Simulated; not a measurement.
The parent structure is TiS (space group R-3m, No. 166).

```xyz
6
Lattice="1.6963 0.9793 8.8079 -1.6963 0.9793 8.8079 0.0000 -1.9587 8.8079" Properties=species:S:1:pos:R:3 pbc="T T T"
Ti     0.0000     0.0000    13.2119
Ti     0.0000     0.0000    16.3334
Ti     0.0000     0.0000    10.0903
S      0.0000     0.0000     0.0000
S      0.0000     0.0000    20.5232
S      0.0000     0.0000     5.9005
```

Cartesian axes are those of the cell as printed.

Method: PBEsol, spin-orbit coupling left out.

Strains are applied to the cell and any free atomic positions relax; under biaxial strain the out-of-plane vector relaxes too.

One change was made to it. Results:

```csv
quantity,base,after
"pressure (mean of the normal stresses, compression positive)",0.0 GPa,-0.7 GPa
energy relative to the base (free energy F),0 meV/atom,+6.5 meV/atom
volume per atom,14.63 Å³,14.59 Å³
```

What was done to the base?
(A) biaxial strain −0.90 %, plane normal [001], relaxed out of plane
(B) biaxial strain +2.30 %, plane normal [001], relaxed out of plane
(C) biaxial strain −2.07 %, plane normal [001], relaxed out of plane
(D) isotropic strain +0.86 %

C, biaxial strain −2.07 %, plane normal [001], relaxed out of plane. The negative pressure is not the usual elastic response to in-plane compression. At −0.90 % the in-plane stress is +1.8 GPa (compression positive), but at −2.07 % it is −1.1 GPa, and the cell's height along the normal goes from 8.81 Å in the base to 8.88 Å and then 9.16 Å. This suggests that the crystal has moved to another state of the same space group, which favours a smaller in-plane lattice constant. For comparison, the energy relative to the base in the other runs: biaxial strain +2.30 %, plane normal [001], relaxed out of plane gives +9.6 meV/atom; isotropic strain +0.86 % gives +4.3 meV/atom; biaxial strain −0.90 %, plane normal [001], relaxed out of plane gives +1.5 meV/atom.

Without a gap, meshes like the base's 16×16×16 leave anisotropic stresses uncertain by several tenths of a GPa, and small strain energies with them. Stability against distortions was not tested. The final runs are not spin-polarised.
